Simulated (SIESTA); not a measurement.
Parameter sweep on Te2MoW2Se4 (P3m1, 9 atoms in the cell)

```
CELL_PARAMETERS angstrom
      3.40231     0.00000     0.00000
     -1.70115     2.94649     0.00000
      0.00000     0.00000    31.43433
ATOMIC_POSITIONS crystal
  Te 0.00000 0.00000 0.51846
  Te 0.00000 0.00000 0.63818
  Mo 0.00000 0.00000 0.34699
  W  0.66667 0.33333 0.11566
  W  0.66667 0.33333 0.57833
  Se 0.66667 0.33333 0.39941
  Se 0.00000 0.00000 0.06303
  Se 0.00000 0.00000 0.16825
  Se 0.66667 0.33333 0.29452
```

Base run A: LDA PW92, numerical atomic orbitals TZP, PseudoDojo LDA standard norm-conserving potentials (rewritten from UPF to PSML) (SIESTA), self-consistent single point.

Its settings: XC.functional = LDA; XC.authors = PW92; potentials = PseudoDojo LDA standard; PAO.BasisSize = TZP; PAO.EnergyShift = 0.005 Ry; MeshCutoff = 400 Ry; kgrid.MonkhorstPack = 5 5 1; OccupationFunction = FD; ElectronicTemperature = 0.05 eV; MaxSCFIterations = 150; SCF.Mixer.Method = Pulay; SCF.Mixer.Weight = 0.1; SCF.Mixer.History = 6; SCF.DM.Tolerance = 1.0E-04.

The starting cell comes from a database of computed structures (which also holds hypothetical and non-ambient phases and stackings), without a prior relaxation at this level. The cell holds a slab of three layers and vacuum along c, so the pressure is averaged over the vacuum too and isn't that of a bulk crystal. Spin-orbit coupling is off. Values carry the incompleteness of an atom-centred basis.

ΔF is the free energy per atom less that of run A. 

Run A gave: pressure (GPa) -2.49; largest force (eV/Å) 0.369; gap on the mesh (eV) 0.717.

Runs:
- B: PAO.SplitNorm = 0.05
- C: PAO.SplitNorm = 0.1
- D: PAO.SplitNorm = 0.15

Question: What does run B change against A?

Answer: The free energy goes up by 14.5 meV/atom, the pressure hardly changes (-2.49 to -2.41 GPa), the largest force goes from 0.369 to 0.346 eV/Å and the gap on the mesh hardly changes (0.717 to 0.712 eV).

```csv
run,ΔF (meV/atom),pressure (GPa),largest force (eV/Å),gap on the mesh (eV)
A,0.00,-2.49,0.369,0.717
B,14.5,-2.41,0.346,0.712
C,-0.02,-2.46,0.366,0.720
D,0.00,-2.49,0.369,0.717
```
